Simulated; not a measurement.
Spinel CdAl2O4

Calculation: PBE0 (plane waves, PAW).

Run with plane-wave cutoff 460 eV, 6×6×6 k mesh, Fermi–Dirac smearing 0.01 eV, scalar-relativistic PAW data made under PBE.

Cell: relaxed at this level.

For spinel CdAl2O4, the band gap is 5.23 eV and the lattice constant a is 8.366 Å.

Spin–orbit coupling is not included.

Computed values are for the static lattice.
